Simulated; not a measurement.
```yaml
crystal:
  lattice:
    - [4.39963, 0.00000, 0.00000]
    - [0.00000, 6.20110, 0.00000]
    - [0.00000, 0.00000, 13.14281]
  atoms:
    - { symbol: Ga, position: [0.00000, 0.98905, 0.99754] }
    - { symbol: Sb, position: [0.50000, 0.23855, 0.00204] }
    - { symbol: Ga, position: [0.50000, 0.48740, 0.16924] }
    - { symbol: Sb, position: [0.00000, 0.73758, 0.16500] }
    - { symbol: Ga, position: [0.00000, 0.98740, 0.33213] }
    - { symbol: Sb, position: [0.50000, 0.23758, 0.33637] }
    - { symbol: Ga, position: [0.50000, 0.48905, 0.50383] }
    - { symbol: Sb, position: [0.00000, 0.73855, 0.49933] }
    - { symbol: In, position: [0.00000, 0.02422, 0.67096] }
    - { symbol: As, position: [0.50000, 0.27320, 0.66391] }
    - { symbol: In, position: [0.50000, 0.52422, 0.83041] }
    - { symbol: As, position: [0.00000, 0.77320, 0.83746] }
```

Values marked by level come from PBE (plane waves to 420 eV, PAW); HSE06 (plane waves to 420 eV, PAW). Geometries and values that name no level are of the first. Scalar-relativistic, without spin–orbit coupling; with elements this heavy it can move edges by tenths of an eV. Its k-point mesh 7×5×3, Fermi–Dirac width 0.01 eV. HSE06 ran on meshes of its own (4×3×2); its edges and gaps are taken over the mesh and over extra points off it, mostly where PBE has its edges.

Problem. This cell holds two materials in layers. Name them, and give its gap.

Solution. A (110) superlattice of 4 layers of GaSb and 2 of InAs (both in the zinc blende type), in-plane lattice that of GaSb; the cell holds Ga4Sb4In2As2; the substrate's cell, relaxed on its own mesh, departs from cubic by 0.3 %.
| Property | Result |
|---|---|
| strain of bulk InAs held on this lattice, in plane and along the normal | +0.57 and +0.23 %, then -0.22 % |
| PBE gap of the superlattice over the mesh and listed points off it | under 0.05 eV, a closing that PBE's small gaps can cause |
| HSE06 gap of the superlattice over the mesh and listed points off it | 0.28 eV |
